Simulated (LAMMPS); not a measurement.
Size series of Si (diamond structure), shape film, axis or normal [111], heated in steps at 2.5e+12 K/s, fast enough to overshoot.

Method: classical MD, pair style sw, file Si.sw (LAMMPS).

| atoms | melting temperature |
|---|---|
| 384 | about 1590 K (steps of 51 K) |
| 768 | about 1850 K (steps of 51 K) |
| 1152 | about 1900 K (steps of 51 K) |
